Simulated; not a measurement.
**SiS2 (I-42d, No. 122, 6 atoms in the cell; start COD 1528804; the formula has other measured phases): band gap by level of theory**

No measured value is used here.

```tsv
level (code)	value (eV)	cell (Å³/atom)
PBEsol	2.83 (indirect)	21.34
r²SCAN	3.30 (indirect)	21.34
r²SCAN+rVV10	3.32 (indirect)	21.69
HSE06	3.96 (indirect)	21.34
r²SCAN0	4.87 (indirect)	21.34
G0W0@PBEsol	4.28 (indirect)	21.34
G0W0@PBEsol+SOC	4.27	21.34
```

Computed values are for a static lattice.  G0W0@PBEsol+SOC: spin–orbit coupling enters as the shift of the gap found with a semilocal functional. Values are at the measured cell; r²SCAN+rVV10 at the level's own relaxed cell. Cutoffs and k meshes differ between the levels. The program's density-functional and Hartree–Fock values are scalar-relativistic unless marked +SOC, with PAW data made under PBE.

The program is an electronic-structure code.
